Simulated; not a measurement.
**Pressure series in LiNbO3**

Take paraelectric LiNbO3 (space group R-3c, No. 167) as the base. This is the high-temperature phase, kept here by symmetry; the ground state at ambient pressure is the polar, ferroelectric R3c phase.

LiNbO₃ has the trigonal space group R-3c, hexagonal axes (No. 167), Pearson symbol hR10. Conventional cell: a = b = 5.1823 Å, c = 13.6476 Å, α = β = 90.00°, γ = 120.00°. Li on 6a has 3 O at 1.967 Å (trigonal planar). Nb on 6b has 6 O at 1.980 Å (octahedral). O on 18e is coordinated by 1 Li at 1.967 Å and 2 Nb at 1.980 Å. (Neighbours: up to the widest gap in distance over summed covalent radii, below 1.35, at either atom; cation-cation and far metal-metal contacts left out.)
(The calculation used a cell of 10 atoms; values per cell refer to that cell.)

Cell and atoms are relaxed at each pressure.

All numbers come from PBEsol (PAW, no SOC).

```csv
case,lattice parameter a,gap character
base,5.182 Å,"indirect, Γ–S₀ (43 % along) → F"
pressure −2 GPa,?,"indirect, Γ–S₀ (43 % along) → F"
pressure −1 GPa,5.194 Å,"indirect, Γ–S₀ (43 % along) → F"
pressure 0.3 GPa,5.180 Å,"indirect, Γ–S₀ (43 % along) → F"
pressure 0.7 GPa,5.174 Å,"indirect, Γ–S₀ (43 % along) → F"
pressure 1.5 GPa,5.165 Å,"indirect, Γ–S₀ (43 % along) → F"
pressure 3 GPa,5.149 Å,–
pressure 5 GPa,5.130 Å,"indirect, Γ → F"
pressure 7.5 GPa,5.107 Å,"indirect, Γ → F"
pressure 10 GPa,5.086 Å,"indirect, Γ → F"
```

**Question.** Some entries are withheld; estimate them.

**Answer.** 
- pressure −2 GPa, lattice parameter a: 5.207 Å

Load acts through the strain it causes; cell and atoms are relaxed under it. No phonon test of stability was made. Competing high-pressure phases were not computed.
